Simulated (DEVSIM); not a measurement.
Device: TiN/TiO2/p-In0.53Ga0.47As capacitor, at 400 K.

```csv
layer (left to right),material,thickness (nm),Na (cm⁻³)
1,TiO2,3.20,-
2,In0.53Ga0.47As,830,4.7e17
```

Metal gate on the left, work function 4.7 eV. Fixed charge at the semiconductor interface 1e12 cm⁻² (in units of +e); interface traps 1e11 cm⁻² eV⁻¹, uniform in energy, neutral level at 0.7 of the gap above the valence band.

Constants are typed, rounded textbook-type inputs, not results; the design itself was drawn at random and stands for no fabricated device. Values at 300 K; Nc and Nv go as T^1.5, mobilities as T to minus their exponent, the gap by Varshni's rule with the affinity fixed.

```
parameter         TiO2  In0.53Ga0.47As
----------------  ----  --------------
gap (eV)           3.2            0.74
affinity (eV)      3.9            4.51
permittivity        60            13.9
Nc (cm⁻³)            -          2.1e17
Nv (cm⁻³)            -          7.7e18
Varshni α (eV/K)     -         0.00035
Varshni β (K)        -             190
```

Simulated with DEVSIM: 1D Poisson equation in equilibrium, Boltzmann statistics, complete ionisation; no quantum confinement or tunnelling. Metal contacts follow the ideal Schottky-Mott rule: no Fermi-level pinning, no interface dipoles.

Tabulate band edges, carrier densities and field at -0.1 V on the gate.

Energies count from the Fermi level of the right contact; mesh points crowd at the junctions.

| x (μm) | Ec (eV) | Ev (eV) | n (cm⁻³) | p (cm⁻³) | field (V/cm) |
|---|---|---|---|---|---|
| 0.000 | 0.900 | -2.300 | < 1e2 | < 1e2 | 12000 |
| 0.0007753 | 0.901 | -2.299 | < 1e2 | < 1e2 | 12000 |
| 0.001653 | 0.902 | -2.298 | < 1e2 | < 1e2 | 12000 |
| 0.002584 | 0.903 | -2.297 | < 1e2 | < 1e2 | 12000 |
| 0.003614 | 0.301 | -0.408 | 5.2e13 | 8.5e13 | 180000 |
| 0.004935 | 0.324 | -0.385 | 2.6e13 | 1.7e14 | 170000 |
| 0.007362 | 0.364 | -0.345 | 8.4e12 | 5.3e14 | 160000 |
| 0.01402 | 0.455 | -0.255 | 6.0e11 | 7.3e15 | 120000 |
| 0.02482 | 0.546 | -0.163 | 4.3e10 | 1.0e17 | 56000 |
| 0.04391 | 0.593 | -0.116 | 1.1e10 | 4.0e17 | 6700 |
| 0.07899 | 0.598 | -0.111 | 9.4e9 | 4.7e17 | 67 |
| 0.1752 | 0.598 | -0.111 | 9.4e9 | 4.7e17 | ≈ 0 |
| 0.3203 | 0.598 | -0.111 | 9.4e9 | 4.7e17 | ≈ 0 |
| 0.5376 | 0.598 | -0.111 | 9.4e9 | 4.7e17 | ≈ 0 |
| 0.7069 | 0.598 | -0.111 | 9.4e9 | 4.7e17 | ≈ 0 |
| 0.7650 | 0.598 | -0.111 | 9.4e9 | 4.7e17 | ≈ 0 |
| 0.7966 | 0.598 | -0.111 | 9.4e9 | 4.7e17 | ≈ 0 |
| 0.8138 | 0.598 | -0.111 | 9.4e9 | 4.7e17 | ≈ 0 |
| 0.8252 | 0.598 | -0.111 | 9.4e9 | 4.7e17 | ≈ 0 |
| 0.8296 | 0.598 | -0.111 | 9.4e9 | 4.7e17 | ≈ 0 |
| 0.8317 | 0.598 | -0.111 | 9.4e9 | 4.7e17 | ≈ 0 |
| 0.8332 | 0.598 | -0.111 | 9.4e9 | 4.7e17 | ≈ 0 |
